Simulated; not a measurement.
Base system: BaTiO3 in the cubic perovskite structure (space group Pm-3m, No. 221; a = 3.994 Å).

Structures relaxed with r2SCAN, no SOC.

Base:

Simulated powder pattern, Co Kα, λ = 1.79026 Å (kinematic, ideal powder, no thermal factors, no anomalous dispersion; the 10 strongest lines at most, above 2 %, up to 2θ = 90°):

```
2θ (°)  I/Imax (%)    hkl
------  ----------  -----
25.90           19  (100)
36.96          100  (110)
45.68           25  (111)
53.26           34  (200)
60.15          9.6  (210)
66.59           37  (211)
78.68           20  (220)
84.50          5.6  (221)
```

One thing is altered: a fraction x = 0.5 of the Ti sites is given to Zr, ordered in a cell of 10 atoms (starting symmetry P4/mmm) and fully relaxed.

Starting cell:

```
CELL_PARAMETERS angstrom
     -4.10223     0.00000     0.00000
      0.00000    -4.10223     0.00000
      0.00000     0.00000     8.20445
ATOMIC_POSITIONS crystal
  Ba 0.00000 0.00000 0.00000
  Ba 0.00000 0.00000 0.50000
  Zr 0.50000 0.50000 0.25000
  Ti 0.50000 0.50000 0.75000
  O  0.00000 0.50000 0.25000
  O  0.00000 0.50000 0.75000
  O  0.50000 0.50000 0.00000
  O  0.50000 0.50000 0.50000
  O  0.50000 0.00000 0.25000
  O  0.50000 0.00000 0.75000
```

After the change:

Simulated powder pattern, Co Kα, λ = 1.79026 Å (kinematic, ideal powder, no thermal factors, no anomalous dispersion; the 10 strongest lines at most, above 2 %, up to 2θ = 90°):

| 2θ (°) | d (Å) | I/Imax (%) | hkl |
|---|---|---|---|
| 35.81 | 2.912 | 51 | (110) |
| 35.97 | 2.899 | 100 | (102) |
| 44.37 | 2.371 | 20 | (112) |
| 51.54 | 2.059 | 33 | (200) |
| 52.01 | 2.041 | 15 | (004) |
| 64.45 | 1.679 | 38 | (212) |
| 64.76 | 1.672 | 18 | (114) |
| 75.89 | 1.456 | 10 | (220) |
| 76.27 | 1.450 | 19 | (204) |
| 86.86 | 1.302 | 9.2 | (310) |

The indices refer to each structure's own conventional cell; one index is shown for lines that coincide. The space group is now P4/mmm (No. 123).

Each cell is one ordered arrangement of few atoms, which overstates ordering effects compared with a random alloy. No phonon test of stability was made. The final runs are not spin-polarised. Many cubic perovskites are stable only at high temperature; tilts and polar distortions were not tested. This is not the structure that BaTiO3 has at room temperature and ambient pressure.
